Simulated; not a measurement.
**The (001) (indexed on the two-atom tetragonal cell) surface of TiAl in its 1x1 cell (cut with top plane Ti, bottom plane Ti), outermost plane spacing 2.03 Å in the ideal cut (one of several cuts of this face), with 1 Ti a cell over the bulk's ratio**

All values below come from PBE (plane waves to 420 eV, PAW).

Model: 7-atom slab, Al3Ti4, 12.2 Å thick at the start, 13x13x1 mesh, Fermi-Dirac 0.1 eV, dipole correction, all atoms relaxed; held to the start's symmetry, so lower structures may exist; no spin, no spin-orbit, no U.

- work function of the top face: 4.39 eV
- energy released by relaxation: 0.035 eV
- cost: about 70 core-seconds (a rough figure)
